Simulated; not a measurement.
Take ZnSiP₂ in the chalcopyrite structure (space group I-42d, No. 122) as the base.

```
CELL_PARAMETERS angstrom
     -2.67654     2.67654     5.22259
      2.67654    -2.67654     5.22259
      2.67654     2.67654    -5.22259
ATOMIC_POSITIONS crystal
  Zn 0.00000 0.00000 0.00000
  Zn 0.75000 0.25000 0.50000
  Si 0.50000 0.50000 0.00000
  Si 0.25000 0.75000 0.50000
  P  0.87500 0.86045 0.48545
  P  0.13955 0.62500 0.01455
  P  0.37500 0.38955 0.51455
  P  0.61045 0.12500 0.98545
```

Cartesian axes are those of the cell as printed.

All numbers come from PBEsol, no spin-orbit coupling.

Modification: uniaxial strain ε_zz = −3.00 %, all other strain components held at zero; the atoms relax in the strained cell.

Problem. Predict the stress tensor and what it implies for the stiffness.

Solution. Stress of the strained cell less that of the base (GPa, compression positive):
```
   2.31    0.00    0.00
   0.00    2.31    0.00
   0.00    0.00    4.40
```

Then −Δσ_ii/ε with ε = -0.0300 gives secant stiffness values (nonlinear terms included at this strain): C33 ≈ 147 GPa, C13 ≈ 77 GPa and C23 ≈ 77 GPa.

As a check, the harmonic strain energy −½ V₀ Δσ:ε is 7.7 meV/atom; the computed energy rise is 7.6 meV/atom.

Whether these cells are dynamically stable was not tested.
